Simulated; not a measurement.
The complex Os vacancy + Os vacancy in hcp Os (the Os site; Os 2.69 Å away) and its isolated parts, neutral cells.

Computed with PBE, PAW (plane waves to 420 eV). Details: 48-site cell; 4×4×4 shifted k-points; finite-size errors of tenths of an eV; the relaxation kept the symmetry of the starting site; flagged in the runs: a host that isn't quite at rest in this cell.

```
defect      charge  E_f, elements as references (eV)
----------  ------  --------------------------------
Os vacancy       0                              3.06
Os vacancy       0                              3.06
```

**Question.** Is the complex bound, and by how much?

**Answer.** The complex has E_f = 6.01 eV: 3.06 + 3.06 − (6.01) = 0.11 eV, within the error of this cell, so no clear binding.
